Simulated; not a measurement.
Cubic perovskite CsHgBr3 (idealised or unconfirmed structure), treated with r²SCAN (PAW).

Settings: plane-wave cutoff 560 eV, 10×10×10 k mesh, Fermi–Dirac smearing 0.05 eV, scalar-relativistic PAW data made under PBE.

Computed points:

```tsv
V (Å³/atom)	E − E_lowest (meV/atom)	P (GPa)
32.942	13.51	2.121
33.643	5.96	1.350
34.343	1.57	0.668
35.044	0.00	0.065
35.745	0.91	-0.468
36.446	4.00	-0.938
37.147	9.03	-1.352
```

**Question.** What bulk modulus B0 and pressure derivative B′ does a third-order Birch–Murnaghan fit give?

**Answer.** V0 = 35.125 Å³/atom, B0 = 28.0 GPa, B′ = 5.2 (fit to the energies at full precision).

Note: the relaxation could not lower the start's symmetry, so the cell can be a saddle point above a distorted one.

Spin–orbit coupling is not included; it can shift volumes and moduli of such heavy elements.

The computed numbers hold no vibrational or temperature effects.

The program is an electronic-structure code.
